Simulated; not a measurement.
# ScAlMgO₄ (R3m, No. 160, 7 atoms in the cell; start mp-1221961): properties by level of theory

| level (code) | lattice parameter a (Å) | c axis length (Å) | bulk modulus (GPa) | cohesive energy (eV/atom) | band gap (eV) |
|---|---|---|---|---|---|
| LDA | 3.207 | 24.563 | 186 | 7.15 | 4.48 |
| PBEsol | 3.240 | 24.826 | 173 | 6.53 | 4.26 |
| r²SCAN | 3.240 | 24.819 | 180 | 6.33 | 5.07 |

Computed values are for a static lattice.  Each level is taken at its own relaxed cell. Cutoffs differ between the levels. The program's density-functional and Hartree–Fock values are scalar-relativistic unless marked +SOC, with PAW data made under PBE.

Caveats: the bulk modulus is −V dP/dV from two relaxed cells at ±2 % in volume (LDA, PBEsol, r²SCAN); the relaxation could not lower the start's symmetry, so the cell can be a saddle point above a distorted one (LDA, PBEsol, r²SCAN). The program's density-functional and Hartree–Fock values are scalar-relativistic unless marked +SOC, with PAW data made under PBE.

Free atoms are spin-polarised, in the lowest state found; at levels without +SOC their spin–orbit coupling is left out.

Computed values are for the static lattice.

The cell is an ordered model: Mg and Al sit on separate sites, which makes it polar (R3m). In real ScAlMgO₄ (R-3m) they share one site at random. The start named mp-… is a Materials Project structure.

The program is a first-principles code.
